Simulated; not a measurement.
Terminations of the (111) surface of fcc Ag, measured from the surface 'clean 1x1'. Atoms come from or go to: Ag: fcc Ag, Bi: rhombohedral Bi, Co: hcp Co, ferromagnetic, Ga: alpha gallium, Ir: fcc Ir, Mn: fcc-type Mn, layered antiferromagnet, Os: hcp Os, Pb: fcc Pb, Ru: hcp Ru, Se: trigonal Se, Zr: hcp Zr. ΔE is the energy of forming the row's surface from that one (negative: more stable at these reservoirs); the vacuum level's shift is aligned on the shared bottom. No zero-point or thermal terms. These are constructed structures in small cells; real faces may alloy, dewet or reconstruct in larger ones, and not all known structures of the face are among them. Slabs of about 12 Å, Fermi-Dirac smearing of 0.1 eV. Bottom of the slabs: a bare face, its two planes held. Relaxed from the named starts with such symmetry as they have, on meshes of like density; energies extrapolated to zero smearing; spin only where a row says so; no spin-orbit coupling, no U. Brackets mark spin-polarised runs, whose order is one that fits the cell. A dash marks a value that is undefined for that row (no clear gap, or no work function of a gapped slab) or was not read reliably on its mesh.

Method: PBE (plane waves to 420 eV, PAW).

```json
[
 {"surface": "a pseudomorphic layer of Mn in the other hollow [spin, 4.1 μB a cell]", "atoms added per 1x1": "+1 Mn", "ΔE per 1x1 (eV)": "1.03", "shift of the vacuum level (eV)": "-0.36", "work function (eV)": "4.05"},
 {"surface": "a layer of Zr in place of the third plane", "atoms added per 1x1": "-1 Ag, +1 Zr", "ΔE per 1x1 (eV)": "-0.01", "shift of the vacuum level (eV)": "-0.19", "work function (eV)": "4.23"},
 {"surface": "p(2x2) layer of Pb, one a cell, on the site that continues the host's stacking", "atoms added per 1x1": "+0.25 Pb", "ΔE per 1x1 (eV)": "0.05", "shift of the vacuum level (eV)": "-0.64", "work function (eV)": "3.79"},
 {"surface": "p(2x2) layer of Se, one a cell, on the site that continues the host's stacking", "atoms added per 1x1": "+0.25 Se", "ΔE per 1x1 (eV)": "-0.20", "shift of the vacuum level (eV)": "0.88", "work function (eV)": "5.31"},
 {"surface": "a layer of Ru in place of the second plane", "atoms added per 1x1": "-1 Ag, +1 Ru", "ΔE per 1x1 (eV)": "(withheld)", "shift of the vacuum level (eV)": "0.02", "work function (eV)": "4.42"},
 {"surface": "a pseudomorphic layer of Ir in the host's stacking", "atoms added per 1x1": "+1 Ir", "ΔE per 1x1 (eV)": "(withheld)", "shift of the vacuum level (eV)": "1.40", "work function (eV)": "5.82"},
 {"surface": "a pseudomorphic layer of Os in the other hollow", "atoms added per 1x1": "+1 Os", "ΔE per 1x1 (eV)": "(withheld)", "shift of the vacuum level (eV)": "1.32", "work function (eV)": "5.75"},
 {"surface": "p(2x2) layer of Bi, one a cell, on the site that continues the host's stacking", "atoms added per 1x1": "+0.25 Bi", "ΔE per 1x1 (eV)": "0.02", "shift of the vacuum level (eV)": "-0.19", "work function (eV)": "4.24"},
 {"surface": "a layer of Ga in place of the second plane", "atoms added per 1x1": "-1 Ag, +1 Ga", "ΔE per 1x1 (eV)": "(withheld)", "shift of the vacuum level (eV)": "0.26", "work function (eV)": "4.67"},
 {"surface": "top plane shifted to the other hollow", "atoms added per 1x1": "none", "ΔE per 1x1 (eV)": "0.00", "shift of the vacuum level (eV)": "0.00", "work function (eV)": "4.45"},
 {"surface": "a pseudomorphic layer of Ru in the other hollow", "atoms added per 1x1": "+1 Ru", "ΔE per 1x1 (eV)": "1.99", "shift of the vacuum level (eV)": "0.90", "work function (eV)": "5.34"},
 {"surface": "a layer of Co in place of the third plane [spin, 1.8 μB a cell]", "atoms added per 1x1": "-1 Ag, +1 Co", "ΔE per 1x1 (eV)": "(withheld)", "shift of the vacuum level (eV)": "-0.07", "work function (eV)": "4.36"}
]
```

**Question.** What belongs in the gaps?

**Answer.** 
- a layer of Ru in place of the second plane, ΔE per 1x1 (eV): 1.49
- a pseudomorphic layer of Ir in the host's stacking, ΔE per 1x1 (eV): 1.47
- a pseudomorphic layer of Os in the other hollow, ΔE per 1x1 (eV): 2.40
- a layer of Ga in place of the second plane, ΔE per 1x1 (eV): -0.02
- a layer of Co in place of the third plane [spin, 1.8 μB a cell], ΔE per 1x1 (eV): 1.07
